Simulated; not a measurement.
**BaZrO3 under a change: tensor shear ε_xy = +1.00 %**

Consider BaZrO3 in the cubic perovskite structure (space group Pm-3m, No. 221; a = 4.2272 Å). Axes: x, y, z lie along the cube axes.

Now apply this change: a pure shear with ε_xy = ε_yx = 0.0100; the atoms relax in the strained cell.

Level of theory: PBE (PAW; 420 eV plane waves; no spin-orbit coupling). Settings: 8×8×8 k-points, 0.05 eV Fermi–Dirac smearing.

The space group goes from Pm-3m (No. 221) to Cmmm (No. 65) and the shortest interatomic distance remains 3.994 bohr. The energy increases by 1.6 meV/atom and the band gap drops by 0.08 eV (3.18 eV → 3.10 eV). The gap character comes out as indirect, T → Γ and the smallest direct gap falls by 0.106 eV (3.40 eV → 3.30 eV). The stress (xx, yy, zz, yz, xz, xy; compression positive) amounts to (0.03, 0.03, 0.03, 0.00, 0.00, -1.67) GPa.

Final structure:

```
CELL_PARAMETERS angstrom
      4.22716     0.04227     0.00000
      0.04227     4.22716     0.00000
      0.00000     0.00000     4.22716
ATOMIC_POSITIONS crystal
  Ba 0.00000 0.00000 0.00000
  Zr 0.50000 0.50000 0.50000
  O  0.50000 0.00000 0.50000
  O  0.00000 0.50000 0.50000
  O  0.50000 0.50000 0.00000
```

Cost of the whole job for the changed cell (relaxation, final SCF and bands): very roughly 40 core-seconds.

No phonon test of stability was made. Labels are those of the standard path for the cell's own space group.
